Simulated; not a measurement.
For zinc-blende KH (model structure), PBEsol (plane waves, PAW) gives:

```
Property                                Result
------------------------------  --------------
equilibrium lattice constant a         6.126 Å
formation enthalpy              -0.141 eV/atom
```

Problem. What does r²SCAN (PAW) give for the same quantities?

Solution. 
- lattice constant a: 6.200 Å (rises by 1.2 %)
- formation enthalpy: -0.198 eV/atom (moves by -0.057 eV/atom)

Changes are worked out from the printed values.

Unless a cell is named, each level is at its own relaxed cell (PBEsol 28.73, r²SCAN 29.78 Å³/atom).

The program's density-functional and Hartree–Fock values are scalar-relativistic unless marked +SOC, with PAW data made under PBE.

A model structure was made by putting elements into a prototype or built by hand; it is no filed structure, need not be a known phase, and can be a saddle point held by its symmetry.
